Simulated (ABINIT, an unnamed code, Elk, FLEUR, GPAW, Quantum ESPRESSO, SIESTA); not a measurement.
## Code comparison for FeCo (Pm-3m, 2 atoms in the cell)

Self-consistent single point.

```
FeCo
1.0
    2.78225     0.00000     0.00000
    0.00000     2.78225     0.00000
    0.00000     0.00000     2.78225
Fe Co
1 1
Direct
  0.00000   0.00000   0.00000
  0.50000   0.50000   0.50000
```
Moments meant for the start (each program seeds them in its own way; μB, in the order of the atoms Fe Co): 4.0 3.0.

All programs got the same cell, k-point mesh and kind of occupations, and the same starting moments (in the unnamed code's words: kpoints.mp_grid.grid = 8 8 8; magnetization.spin_polarized = true; scf.occupations.method = fermi_dirac; scf.occupations.width = 0.05 eV); potentials, basis and cutoffs are each program's usual ones.

| code | model | pressure (GPa) | size of the net moment (μB/atom) | k-points | cutoff |
|---|---|---|---|---|---|
| GPAW | PBE, GPAW PAW datasets PBE (gpaw-data 1.0.1) | 17.60 | 2.25 | 35 | 850 eV |
| Quantum ESPRESSO | PBE, PseudoDojo standard norm-conserving (PBE) pseudopotentials | 16.53 | 2.29 | 35 | 100 Ry |
| SIESTA | GGA PBE, numerical atomic orbitals DZP, PseudoDojo PBE standard norm-conserving potentials (rewritten from UPF to PSML) | 9.46 | 2.29 | 296 | grid 350 Ry |
| FLEUR | PBE, all-electron FLAPW (FLEUR), scalar-relativistic valence | – | 2.25 | 35 | Kmax 3.8 1/bohr |
| Elk | PBE, all-electron FP-LAPW, Elk's shipped species files, APW+lo basis with extra local orbitals | – | 2.24 | 35 | rgkmax 7.5 |
| ABINIT | PBE, norm-conserving pseudopotentials (PseudoDojo nc-sr-05 PBE standard) | 16.52 | 2.28 | 35 | 48 Ha |
| unnamed code | PBE, PAW files | 15.41 | 2.25 | 35 | default |

A dash marks a value that a program does not give, or that is left out as unsure.

The spread over the programs that give each value: pressure within 8.14 GPa; size of the net moment within 0.05 μB/atom.

The starting cell comes from a database of computed structures (which also holds hypothetical and non-ambient phases and stackings), without a prior relaxation at this level. Its lattice was rescaled by a random factor within 2.5 % of one. On the unnamed code's run: The magnetic order is the one reached from the typed start; others were not searched systematically. In the base run, with a pressure of about 16 GPa the cell is away from its equilibrium volume at this level.

Question: Why do the programs differ, and what cannot be compared?

Answer: Differences of this kind can come from the potentials, where these differ, and from what each basis and cutoff leave unconverged. The valence holds different numbers of electrons (GPAW 17, Quantum ESPRESSO 33, SIESTA 33, FLEUR 31, ABINIT 33, the unnamed code 33). The zero of total energies and Fermi levels follows the potentials and each program's conventions, so they are not compared here. SIESTA uses small atom-centred bases, whose incompleteness enters pressures, forces and empty levels differently from a plane-wave cutoff. FLEUR and Elk treat all electrons, but the usual bases taken here (sphere radii, linearisation, local orbitals, empty states) were not tested for convergence, so the values are no reference for the others. The unnamed code's pressure is given at a fixed set of plane waves, as the other plane-wave codes print theirs; with its correction for the finite basis it is 15.69 GPa (the shift of 0.28 GPa shows how far the cutoff is from converged). Site moments depend on each program's spheres or projections; the total moment of the cell does not. The programs reduce the same mesh by symmetry to different extents, which changes the work and not the result. In the pressure, GPAW (by 1.08), SIESTA (by 7.07) and the unnamed code (by 1.12) lie more than 1 GPa from the median of the plane-wave programs.

Keys are those of the unnamed code.
